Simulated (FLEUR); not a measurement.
## Worked example: self-consistent single point of CsCl (Fm-3m, 2 atoms in the cell) in FLEUR

Method: PBEsol, all-electron FLAPW (FLEUR), scalar-relativistic valence run with FLEUR.

Input as run:

Input of the input generator:

```
CsCl
&input film=f /
0.0000000000 6.6329386974 6.6329386974
6.6329386974 -0.0000000000 6.6329386974
6.6329386974 6.6329386974 0.0000000000
1.0
1.0 1.0 1.0

2
55 0.0000000000 0.0000000000 0.0000000000
17 0.5000000000 0.5000000000 0.5000000000

&comp jspins=1 /
&exco xctyp='PBEs' /
&kpt div1=6 div2=6 div3=6 gamma=t /
&end /
```

```xml
<?xml version="1.0" encoding="UTF-8" standalone="no"?>
<fleurInput fleurInputVersion="0.39">
   <comment>
      CsCl                                                                                                
   </comment>
   <calculationSetup>
      <cutoffs Kmax="4.0" Gmax="20.0" GmaxXC="20.0" numbands="0"/>
      <scfLoop itmax="60" minDistance="0.00001" maxIterBroyd="15" imix="Anderson" alpha="0.05" precondParam="0.0" spinf="2.0"/>
      <coreElectrons ctail="T" frcor="F" kcrel="0" coretail_lmax="0"/>
      <xcFunctional name="PBEs" relativisticCorrections="F"/>
      <magnetism jspins="1"/>
      <soc l_soc="F" theta="0.0" phi="0.0" spav="F"/>
      <expertModes spex="0" secvar="F"/>
      <geometryOptimization l_f="T" forcealpha="1.0" forcemix="BFGS" epsdisp="0.00001" epsforce="0.00001"/>
      <ldaU l_linMix="F" mixParam="0.05" spinf="1.0"/>
   </calculationSetup>
   <cell>
      <bzIntegration valenceElectrons="26.0" mode="hist" fermiSmearingEnergy="0.00367493">
         <kPointListSelection listName="default-1"/>
         <!-- k-points included here -->
         <xi:include xmlns:xi="http://www.w3.org/2001/XInclude" href="kpts.xml"> </xi:include>
      </bzIntegration>
      <!-- symmetry operations included here -->
      <xi:include xmlns:xi="http://www.w3.org/2001/XInclude" href="sym.xml"> </xi:include>
      <bulkLattice scale="1.0">
         <bravaisMatrix>
            <row-1>    0.0000000000000000     6.6329386974000002     6.6329386974000002</row-1>
            <row-2>    6.6329386974000002     0.0000000000000000     6.6329386974000002</row-2>
            <row-3>    6.6329386974000002     6.6329386974000002     0.0000000000000000</row-3>
         </bravaisMatrix>
      </bulkLattice>
   </cell>
   <atomSpecies>
      <species name="Cesium (Cs)" element="Cs" atomicNumber="55">
         <mtSphere radius="2.66" gridPoints="879" logIncrement="0.015"/>
         <atomicCutoffs lmax="7" lnonsphr="5"/>
         <electronConfig flipSpins="F">
            <coreConfig>(1s1/2) (2s1/2) (2p1/2) (2p3/2) (3s1/2) (3p1/2) (3p3/2) (4s1/2) (3d3/2) (3d5/2) (4p1/2) (4p3/2)</coreConfig>
            <valenceConfig>(5s1/2) (4d3/2) (4d5/2) (5p1/2) (5p3/2) (6s1/2)</valenceConfig>
            <stateOccupation state="(6s1/2)" spinUp="0.5" spinDown="0.5"/>
         </electronConfig>
         <energyParameters s="6" p="5" d="4" f="4"/>
         <lo type="SCLO" l="0" n="5" eDeriv="0"/>
         <lo type="HELO" l="1" n="6" eDeriv="0"/>
         <lo type="HELO" l="1" n="6" eDeriv="1"/>
         <lo type="HELO" l="2" n="5" eDeriv="0"/>
         <lo type="HELO" l="2" n="5" eDeriv="1"/>
         <lo type="SCLO" l="3" n="4" eDeriv="2"/>
      </species>
      <species name="Chlorine (Cl)" element="Cl" atomicNumber="17">
         <mtSphere radius="2.66" gridPoints="879" logIncrement="0.014"/>
         <atomicCutoffs lmax="7" lnonsphr="5"/>
         <electronConfig flipSpins="F">
            <coreConfig>(1s1/2) (2s1/2) (2p1/2) (2p3/2)</coreConfig>
            <valenceConfig>(3s1/2) (3p1/2) (3p3/2)</valenceConfig>
            <stateOccupation state="(3p1/2)" spinUp="0.8333333333333" spinDown="0.8333333333333"/>
            <stateOccupation state="(3p3/2)" spinUp="1.6666666666667" spinDown="1.6666666666667"/>
         </electronConfig>
         <energyParameters s="3" p="3" d="3" f="4"/>
         <lo type="SCLO" l="0" n="3" eDeriv="2"/>
         <lo type="SCLO" l="1" n="3" eDeriv="2"/>
         <lo type="SCLO" l="2" n="3" eDeriv="2"/>
         <lo type="SCLO" l="3" n="4" eDeriv="2"/>
      </species>
   </atomSpecies>
   <atomGroups>
      <atomGroup species="Cesium (Cs)">
         <relPos label="                   1">.0000000000 .0000000000 .0000000000</relPos>
         <force calculate="T" relaxXYZ="TTT"/>
      </atomGroup>
      <atomGroup species="Chlorine (Cl)">
         <relPos label="                   2">1.000/2.000 1.000/2.000 1.000/2.000</relPos>
         <force calculate="T" relaxXYZ="TTT"/>
      </atomGroup>
   </atomGroups>
   <output dos="F" band="F" slice="F">
      <checks vchk="F" cdinf="F"/>
      <bandDOS minEnergy="-.5*Htr" maxEnergy="0.5*Htr" sigma="0.015" storeEVData="T"/>
      <vacuumDOS vacdos="F" integ="F" star="F" nstars="0" locx1="0.0" locy1="0.0" locx2="0.0" locy2="0.0" nstm="0" tworkf="0.0"/>
      <unfoldingBand unfoldBand="F" supercellX="1" supercellY="1" supercellZ="1"/>
      <plotting iplot="0" polar="F">
         <plot TwoD="T" vec1="  1.0  0.0  0.0" vec2="  0.0  1.0  0.0" vec3="  0.0  0.0  1.0" zero="  0.0  0.0  0.0" file="plot"/>
      </plotting>
      <chargeDensitySlicing numkpt="0" minEigenval="0.0" maxEigenval="0.0" nnne="0" pallst="F"/>
      <specialOutput eonly="F"/>
      <magneticCircularDichroism mcd="F" energyLo="-10.0" energyUp="0.0"/>
   </output>
  <!-- We include the file relax.xml here to enable relaxations (see documentation) -->
  <xi:include xmlns:xi="http://www.w3.org/2001/XInclude" href="relax.xml"> <xi:fallback/> </xi:include>
</fleurInput>
```

Output (repeated stretches shortened):

```
      Welcome to FLEUR        (www.flapw.de)
      MaX-Release 8.1          (www.max-centre.eu)

 ========== k-point set info ==========
 Selected k-point list: default-1
 k-point list type: mesh
 6 x 6 x 6
 Number of k points: 16

 ------------Calculation Setup---------------------------
           1           2           4           8          16
 Number of basis functions:          725
 Iteration:     1   Distance:       4.55616330 me/bohr^3
 Iteration:     2   Distance:       4.02776255 me/bohr^3
 Iteration:     3   Distance:       1.69782109 me/bohr^3
 Iteration:     4   Distance:       1.48136853 me/bohr^3
 Iteration:     5   Distance:       0.39811006 me/bohr^3
 Iteration:     6   Distance:       0.14650871 me/bohr^3
   [... 4 lines left out ...]
 Iteration:    11   Distance:       0.00073194 me/bohr^3
 Iteration:    12   Distance:       0.00034180 me/bohr^3
 Iteration:    13   Distance:       0.00005864 me/bohr^3
 Iteration:    14   Distance:       0.00005732 me/bohr^3
 Iteration:    15   Distance:       0.00000661 me/bohr^3

 Run finished successfully
 Stop message:
   Structural relaxation: Done

[file out, last iteration]
             iter=     16
          p o t e n t i a l   g e n e r a t o r
[...]
          integral of pseudo charge density inside the slab=        0.000000   0.000000
     coulomb potential in the interstitial region:
          density-coulomb potential integrals
          total density-coulomb potenti   -13509.8092859047
          density-effective potential integrals for spin  1
          total density-effective poten   -1.3795109964E+04
          charge density-energy density integrals
          total charge density-energy d   -2.1711056404E+02
 Updated energy parameters for spin:           1
  Atom    1 6s branch from -0.44 to  3.28 htr. ; e_l =  0.1220
  Atom    1 5p branch from -5.58 to  0.24 htr. ; e_l = -0.1968
  Atom    1 4d branch from-25.68 to -2.41 htr. ; e_l = -2.3754
  Atom    1 4f branch from -9.99 to  0.83 htr. ; e_l =  0.3792
  Atom    1 5s branch from -7.76 to -0.44 htr. ; e_l(l -0.6771
  Atom    1-6p branch from  2.66 to  2.66 htr. ; e_l(l  2.6622
  Atom    1-6p branch from  2.66 to  2.66 htr. ; e_l(l  2.6622
  Atom    1-5d branch from  0.98 to  0.98 htr. ; e_l(l  0.9791
  Atom    1-5d branch from  0.98 to  0.98 htr. ; e_l(l  0.9791
  Atom    1 4f branch from -9.99 to  0.83 htr. ; e_l(l  0.3791
  Atom    2 3s branch from -8.89 to -0.26 htr. ; e_l = -0.4091
  Atom    2 3p branch from -6.65 to  0.28 htr. ; e_l =  0.0168
  Atom    2 3d branch from -9.99 to  1.08 htr. ; e_l =  0.4281
  Atom    2 4f branch from -9.99 to  2.69 htr. ; e_l =  0.6182
  Atom    2 3s branch from -8.89 to -0.26 htr. ; e_l(l -0.4091
  Atom    2 3p branch from -6.65 to  0.28 htr. ; e_l(l  0.0154
  Atom    2 3d branch from -9.99 to  1.08 htr. ; e_l(l  0.4281
  Atom    2 4f branch from -9.99 to  2.69 htr. ; e_l(l  0.6182
[...]
 fermi energy and band-weighting factors:
at   0.00000   0.00000   0.00000   k-weight:    0.004630
   21 eigenvalues :
   -2.408383   -2.408383   -2.408383   -2.408302   -2.408302   -0.670106   -0.408895   -0.181196
   -0.181196   -0.181196    0.025686    0.025686    0.025686    0.201850    0.282080    0.282080
    0.282080    0.314654    0.314654    0.408211    0.575672
   [... 2 blocks of this kind left out ...]

[...]
FERMIE:
          first approx. to ef    (T=0)  :   0.026396 htr   (energy of the highest occ. eigenvalue)
          number of occ. states  (T=0)  :        208
          first approx. to seigv (T=0)  : -27.247923 htr
          sum of weights of occ. states :  13.000000
          sum of semicore charge        :   0.000000 e
FERHIS:  Fermi-Energy by histogram:
          bandgap                     :   0.175454 htr
          charge neutrality (T=0)     :   0.000000    (zero if the highest occ. eigenvalue is "entirely" occupied)
          no eigenvalues within 8 tkb of ef reverts to the t=0 k method.
          number of occ. states       :       208
          sum of the valence weights  :   13.000000
          entropy         :   0.000000 *kb htr/K =   0.00000 htr/K
          sum of val. single particle energies:       -27.2479228466 htr
 Direct bandgap for spin            1 :   0.17616389056791812       Htr
 at k-point            1  with k-vector    0.0000000000000000        0.0000000000000000        0.0000000000000000
          valence density: spin= 1
[...]
     l-like charge
     atom     s        p        d        f        total
 -->  1    1.86491  4.83732 10.02653  0.00402   16.73324
 -->  2    1.87828  4.74835  0.00633  0.00135    6.63469
          total charge for spin  1=   26.000000
          interst. charge =       2.632073
          mt charge=             16.733237    6.634690
          total charge  =   26.000000
          z= 55.     r(1)=  0.507251E-05     dx= 0.015000     m.t.index= 879
               n    l     j    energy       weight
               1.   0.   0.5-1313.6632      2.0000
               2.   0.   0.5 -205.7379      2.0000
               2.   1.   0.5 -193.5543      2.0000
   [... 9 lines left out ...]
          atom type    1  (spin 1)
          kinetic energy=  0.805269543855E+04     sum of the eigenvalues= -0.475401989762E+04
          0.00003157  electrons lost from core.
          z= 17.     r(1)=  0.122049E-04     dx= 0.014000     m.t.index= 879
               n    l     j    energy       weight
               1.   0.   0.5 -100.5512      2.0000
               2.   0.   0.5   -8.8882      2.0000
               2.   1.   0.5   -6.6959      2.0000
               2.   1.   1.5   -6.6337      4.0000
          atom type    2  (spin 1)
          kinetic energy=  0.443898848896E+03     sum of the eigenvalues= -0.258805414149E+03
          0.00000052  electrons lost from core.
          total charge for spin  1=   72.000000
          interst. charge =       2.632105
          mt charge=             52.733205   16.634690
          total charge  =   72.000000
          zc=    72.000000     qfix=    1.000000
     t o t a l  e n e r g y
          sum of eigenvalues =             -5040.0732346166
          density-coulomb potential int   -13509.8092859047
          density-effective potential i   -13795.1099643811
          charge density-ex.-corr.energ     -217.1105640378
          el.-nucl. inter. diff. m.t.       9453.0437582299
          Madelung term for atom type:       -24.9510329105
          el.-nucl. inter. diff. m.t.        549.8255441497
          Madelung term for atom type:        -3.3215655600
 ---->    total energy=                    -8248.1203780756 htr
 ---->    (input%tkb*entropy) TS=              0.0000000000 htr
 ---->    free energy=                     -8248.1203780756 htr
      extrapolation for T->0
 ---->    total electron energy=           -8248.1203780756 htr
 ***** TOTAL FORCES ON ATOMS *****
 TOTAL FORCE FOR ATOM TYPE=  1  X=  0.000   Y=  0.000   Z=  0.000
                       FX_TOT= 0.000000 FY_TOT= 0.000000 FZ_TOT= 0.000000
 TOTAL FORCE FOR ATOM TYPE=  2  X=  6.633   Y=  6.633   Z=  6.633
                       FX_TOT= 0.000000 FY_TOT= 0.000000 FZ_TOT= 0.000000
 Structural relaxation: Done
```

The run converged in 15 iterations. FLEUR gives forces in its relaxation mode, with a further iteration, so its stop message speaks of a relaxation.

The starting cell comes from a database of published, mostly measured structures (it also holds non-ambient and calculated ones), without a prior relaxation at this level. Values depend on the basis (sphere radii, cutoffs, local orbitals), which need not be converged.

Cost on one core of a shared machine: roughly 2 min.
